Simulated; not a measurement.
CsCl-type SrO (model structure) was calculated with PBEsol (plane waves, PAW).

Run with plane-wave cutoff 500 eV, 14×14×14 k mesh, Fermi–Dirac smearing 0.05 eV, scalar-relativistic PAW data made under PBE.

Cell (relaxed at this level):

Space group Pm-3m (No. 221); a = b = c = 3.0797 Å, α = β = γ = 90.00°

| atom | site | symmetry | x | y | z |
|---|---|---|---|---|---|
| Sr | 1a | m-3m | 0.0000 | 0.0000 | 0.0000 |
| O | 1b | m-3m | 0.5000 | 0.5000 | 0.5000 |

What does this level give for the band gap?


* **band gap**: 2.71 eV (on the SCF k mesh)

Note: the relaxation could raise the start's symmetry but not lower it, so the cell can be a saddle point.

Spin–orbit coupling is not included.

Static lattice: no zero-point or thermal effects.

It cost about 12 core-seconds (a rough figure) of CPU time.

A model structure was made by putting elements into a prototype or built by hand; it is no filed structure, need not be a known phase, and can be a saddle point held by its symmetry.
